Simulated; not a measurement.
GaN, alloy series

Consider GaN in the zinc blende structure (space group F-43m, No. 216; a = 4.498 Å).

The other end (x = 1) is AlN in the zinc blende structure (space group F-43m, No. 216): 10.43 Å³/atom, r2SCAN gap 3.94 eV; this end may not be an ambient phase.

Al replaces a fraction x of Ga; each row is one arrangement (x, atoms in the cell, starting space group or random), fully relaxed.

Levels (PAW): r2SCAN (500 eV, without spin-orbit coupling); HSE06 (420 eV, spin-orbit coupling left out).

Band gaps by level, all at the geometries relaxed with r2SCAN:

```json
[
 {"case": "base", "r2SCAN": "2.17 eV", "HSE06": "3.00 eV"},
 {"case": "x(Al) = 0.25, 8 atoms, P-43m", "r2SCAN": "2.82 eV", "HSE06": "3.63 eV"},
 {"case": "x(Al) = 0.25, 8 atoms, Cm", "r2SCAN": "2.72 eV", "HSE06": "3.53 eV"},
 {"case": "x(Al) = 0.333, 6 atoms, Imm2", "r2SCAN": "2.96 eV", "HSE06": "3.76 eV"},
 {"case": "x(Al) = 0.5, 8 atoms, R3m", "r2SCAN": "3.07 eV", "HSE06": "3.87 eV"},
 {"case": "x(Al) = 0.5, 8 atoms, Pmn2_1", "r2SCAN": "3.23 eV", "HSE06": "4.02 eV"},
 {"case": "x(Al) = 0.75, 8 atoms, I-42m", "r2SCAN": "3.98 eV", "HSE06": "4.61 eV"},
 {"case": "x(Al) = 0.75, 8 atoms, P-4m2", "r2SCAN": "3.83 eV", "HSE06": "4.45 eV"}
]
```

Single points use the geometry relaxed with r2SCAN. The hybrid gap comes from the SCF mesh plus the semilocal run's edge points and a few special points and is an upper bound. Each cell is one ordered arrangement of few atoms, which overstates ordering effects compared with a random alloy. Whether these cells are dynamically stable was not tested. This is not the structure that GaN has at room temperature and ambient pressure. This is not the structure that AlN has at room temperature and ambient pressure.
